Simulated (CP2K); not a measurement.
A working CP2K input for La₃In (P1, 4 atoms in the cell) (DFT PBEsol, GPW, DZVP-MOLOPT-SR-GTH basis, GTH-PBE potentials (GTH_POTENTIALS)):

```
&GLOBAL
  PROJECT la3in
  RUN_TYPE ENERGY_FORCE
  PRINT_LEVEL MEDIUM
&END GLOBAL
&FORCE_EVAL
  METHOD Quickstep
  STRESS_TENSOR ANALYTICAL
  &DFT
    BASIS_SET_FILE_NAME BASIS_MOLOPT
    BASIS_SET_FILE_NAME BASIS_MOLOPT_UCL
    POTENTIAL_FILE_NAME GTH_POTENTIALS
    &QS
      METHOD GPW
      EPS_DEFAULT 1E-11
    &END QS
    &MGRID
      CUTOFF 500
      REL_CUTOFF 60
      NGRIDS 5
    &END MGRID
    &SCF
      SCF_GUESS ATOMIC
      EPS_SCF 1E-7
      MAX_SCF 100
      ADDED_MOS 8
      &DIAGONALIZATION
        ALGORITHM STANDARD
      &END DIAGONALIZATION
      &MIXING
        METHOD BROYDEN_MIXING
        ALPHA 0.2
        NBUFFER 8
        BETA 1.5
      &END MIXING
      &SMEAR ON
        METHOD FERMI_DIRAC
        ELECTRONIC_TEMPERATURE [K] 1160.45
      &END SMEAR
    &END SCF
    &KPOINTS
      SCHEME MONKHORST-PACK 3 3 3
    &END KPOINTS
    &XC
      &XC_FUNCTIONAL
        &PBE
          PARAMETRIZATION PBESOL
        &END PBE
      &END XC_FUNCTIONAL
    &END XC
    &PRINT
      &MO
        EIGENVALUES T
        OCCUPATION_NUMBERS T
        NDIGITS 8
        FILENAME mo
        &EACH
          QS_SCF 0
        &END EACH
        ADD_LAST NUMERIC
      &END MO
      &MULLIKEN ON
      &END MULLIKEN
    &END PRINT
  &END DFT
  &SUBSYS
    &CELL
      A 5.08540000 0.00000000 0.00000000
      B 0.00000000 5.08540000 0.00000000
      C 0.00000000 0.00000000 5.08540000
      PERIODIC XYZ
    &END CELL
    &COORD
      La      -0.02557448     2.58224916     2.62648196
      La       2.60587084     0.05067093     2.49538544
      La       2.51287413     2.53820451    -0.00351910
      In      -0.00776541    -0.08571950    -0.03294831
    &END COORD
    &KIND La
      BASIS_SET DZVP-MOLOPT-SR-GTH-q11
      POTENTIAL GTH-PBE-q11
    &END KIND
    &KIND In
      BASIS_SET DZVP-MOLOPT-SR-GTH-q13
      POTENTIAL GTH-PBE-q13
    &END KIND
  &END SUBSYS
  &PRINT
    &FORCES ON
    &END FORCES
    &STRESS_TENSOR ON
    &END STRESS_TENSOR
  &END PRINT
&END FORCE_EVAL
```

The run converged in 19 iterations: free energy E − TS -4112.5887 eV; Fermi level (on the code's own zero) 9.07 eV; pressure -0.93 GPa; largest force (vector length) 0.267 eV/Å. Each of these slips is then made, one at a time:

(1)
```diff
-      CUTOFF 500
+      CUTOFF [eV] 500
```

(2)
```diff
-        ELECTRONIC_TEMPERATURE [K] 1160.45
+        ELECTRONIC_TEMPERATURE [K] 34813.6
```

Question: Predict the outcome of each change.

Answer: 
(1) An energy in the wrong unit. The run converged in 44 iterations without an error; against the sound input the free energy falls by 3.55 eV/atom, the pressure goes from -0.93 to 98.69 GPa and the largest force goes from 0.267 to 373.6 eV/Å.

(2) A smearing width that is far too large. The 8 added orbitals are also too few for it: higher levels that would be partly filled are missing, so the sizes below hold for this band count only. The run converged in 19 iterations without an error; against the sound input the free energy drops by 9.65 eV/atom, the pressure goes from -0.93 to 10.58 GPa and the largest force goes from 0.267 to 0.292 eV/Å.

The starting cell comes from a database of published, mostly measured structures (it also holds non-ambient and calculated ones), without a prior relaxation at this level. Its atoms were displaced at random from the sites of space group no. 221. Values carry the incompleteness of an atom-centred basis. The potentials were made for another functional than the one used. Without a gap this mesh is coarse (it stands for a supercell whose shortest vector is 15 Å).

Left out of this page: 4 runs of the series outside the window shown, repeating another row's setting, or not comparable.
